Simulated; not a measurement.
Functionals compared on a constructed model of the (110) surface of bcc Mo, a pseudomorphic layer of In in the host's stacking (bottom of the slab: a bare face, its two planes held), in the program (plane waves, PAW). The structure was relaxed with PBE; the other rows are single points on it. Cutoff 420 eV.

Set-up: 7 atoms, 13.8 Å thick at the start with caps and adatoms (thin: gaps and levels are the slab's own); mesh 14x14x1; 0.1 eV smearing; dipole correction on; 2 atoms held, the rest relaxed; start symmetry kept, larger cells not searched; no spin, no spin-orbit, no U. It is one candidate, not shown to be the stable structure of the face. These notes are the PBE run's.

| functional | work function of the top face (eV) | rough cost of the single point |
|---|---|---|
| PBE | 3.99 | – |
| RPBE | 3.85 | about 40 core-seconds (a rough figure) |

The program is a code for electronic structure.
